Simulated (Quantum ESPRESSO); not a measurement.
# Convergence test for HgS (F-43m, 2 atoms in the cell)

```xyz
2
Lattice="0.0000 2.9697 2.9697 2.9697 0.0000 2.9697 2.9697 2.9697 0.0000" Properties=species:S:1:pos:R:3 pbc="T T T"
Hg     0.0000     0.0000     0.0000
S      1.4848     1.4848     1.4848
```

Computed with PBE, GBRV 1.5 ultrasoft (PBE) pseudopotentials (plane waves; Quantum ESPRESSO).

The starting cell comes from a database of computed structures (which also holds hypothetical and non-ambient phases and stackings), without a prior relaxation at this level. The run gives no clean gap (levels at the Fermi energy touch, overlap or are partly filled at this smearing), which alone does not show that the compound is a metal.

Held fixed: occupations = smearing; smearing = cold; degauss = 0.0099958 Ry; potentials = {Hg: hg_pbe_v1.uspp.F.UPF, S: s_pbe_v1.4.uspp.F.UPF}; K_POINTS = automatic 7 7 7 0 0 0; conv_thr = 1e-10 Ry. Moved along with it: ecutrho.

ΔF is the free energy per atom less that of the last row (80 Ry).

```tsv
ecutwfc	ΔF (meV/atom)	pressure (GPa)	plane waves	iterations
16 Ry	650.4	-22.66	388	10
20 Ry	61.9	-0.93	545	9
24 Ry	15.8	1.34	725	9
28 Ry	7.6	1.50	905	9
32 Ry	4.9	1.61	1096	9
36 Ry	4.9	1.63	1308	9
40 Ry	4.7	1.62	1525	9
46 Ry	4.5	1.63	1877	9
52 Ry	3.7	1.58	2247	9
60 Ry	1.41	1.58	2791	9
70 Ry	0.60	1.63	3523	9
80 Ry	0.00	1.59	4294	9
```

Pressure within 0.05 GPa of the last row: from ecutwfc = 32 Ry on; the one before it is off by 0.092 GPa. The value it settles on is 1.59 GPa at this level of theory and with the other settings as held.
